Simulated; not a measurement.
Start from CdIn2Te4 (space group I-4, No. 82; a = 6.2338 Å, c = 12.4200 Å). Axes: x, y, z lie along a, b, c of the conventional cell.

Level of theory: PBEsol (PAW, no SOC).

For the base:

The valley order is Γ 0.80 eV; X (0, 0, 1/2) 1.15 eV; M (1/2, 1/2, 1/2) 1.25 eV and the valence-band top at Γ is 0.00, 0.00, -0.21 eV.

It is then changed as follows: the cell is compressed by 2.25 % along x with no lateral relaxation; the atoms relax in the strained cell.

Task: What happens to the energy relative to the base, valley order and valence-band top at Γ?

Result: The energy rises by 2.1 meV/atom; the valley order (the lowest conduction-band minima on the path, energy above the VBM, named in the base's zone) goes from Γ 0.80 eV; X (0, 0, 1/2) 1.15 eV; M (1/2, 1/2, 1/2) 1.25 eV to Γ 0.74 eV; X (0, 0, 1/2) 1.02 eV; X (1/2, 1/2, 0) 1.03 eV; M (1/2, 1/2, 1/2) 1.09 eV; the valence-band top at Γ (three highest levels, from the VBM) goes from 0.00, 0.00, -0.21 eV to 0.00, -0.06, -0.29 eV.

With Te present, leaving out spin-orbit coupling can change the band edges. The levels and masses belong to the bands next to the band gap. No phonon test of stability was made.
